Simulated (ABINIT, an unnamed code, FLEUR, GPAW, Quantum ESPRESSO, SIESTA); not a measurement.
# One structure in several programs: CaF2 (Fm-3m, 3 atoms in the cell)

Self-consistent single point.

```
CELL_PARAMETERS angstrom
      0.00000     2.69045     2.69045
      2.69045     0.00000     2.69045
      2.69045     2.69045     0.00000
ATOMIC_POSITIONS crystal
  Ca 0.00000 0.00000 0.00000
  F  0.75000 0.75000 0.75000
  F  0.25000 0.25000 0.25000
```

Shared settings, as the unnamed code writes them: kpoints.mp_grid.grid = 6 6 6; scf.occupations.method = fixed. Potentials and cutoffs stand in the table.

```
code                                                                                                                                model  pressure (GPa)  gap on the mesh (eV)           cutoff
----------------  -----------------------------------------------------------------------------------------------------------------------  --------------  --------------------  ---------------
FLEUR                                                                        PBE, all-electron FLAPW (FLEUR), scalar-relativistic valence               –                 7.696  Kmax 4.1 1/bohr
unnamed                                                                                                            PBE, default PAW files            5.91                 7.573           420 eV
SIESTA            GGA PBE, numerical atomic orbitals DZP, PseudoDojo PBE standard norm-conserving potentials (rewritten from UPF to PSML)           11.62                 7.144      grid 300 Ry
ABINIT                                                                                                        PBE, PAW (JTH v2.0 PBE PAW)            6.03                 7.560            24 Ha
GPAW                                                                                         PBE, GPAW PAW datasets PBE (gpaw-data 1.0.1)               –                 7.556           950 eV
Quantum ESPRESSO                                                                                PBE, PSlibrary PAW (PBE) pseudopotentials            5.97                 7.561            55 Ry
```

A dash marks a value that a program does not give, or that is left out as unsure.

Gaps are read on the mesh.

The spread over the programs that give each value: pressure within 5.71 GPa; gap on the mesh within 0.552 eV.

SIESTA uses small atom-centred bases, whose incompleteness enters pressures, forces and empty levels differently from a plane-wave cutoff. FLEUR treats all electrons, but the usual bases taken here (sphere radii, linearisation, local orbitals, empty states) were not tested for convergence, so the values are no reference for the others. The unnamed code's pressure is given at a fixed set of plane waves, as the other plane-wave codes print theirs; with its correction for the finite basis it is 6.52 GPa (the shift of 0.61 GPa shows how far the cutoff is from converged). The pressure of GPAW is left out: its cutoff lies under the one at which its stress was checked. In the pressure, SIESTA (by 5.65) lies more than 1 GPa from the median of the plane-wave programs. In the gap, FLEUR (by 0.135) and SIESTA (by 0.417) lie more than 0.12 eV from the median of the plane-wave programs.

On the base mesh (11 11 11) the same programs gave: the unnamed code pressure 5.92 GPa, gap on the mesh 7.586 eV; Quantum ESPRESSO pressure 5.97 GPa, gap on the mesh 7.574 eV; ABINIT pressure 6.03 GPa, gap on the mesh 7.573 eV; GPAW gap on the mesh 7.568 eV; FLEUR gap on the mesh 7.707 eV; SIESTA pressure 11.59 GPa, gap on the mesh 7.154 eV.

The starting cell comes from a database of computed structures (which also holds hypothetical and non-ambient phases and stackings), without a prior relaxation at this level. Its lattice was rescaled by a random factor within 2.5 % of one.

Left out of this page: CP2K (on another mesh); Elk (unsound by tests on forces, stress, charge or solver warnings).

Keys are those of the unnamed code.
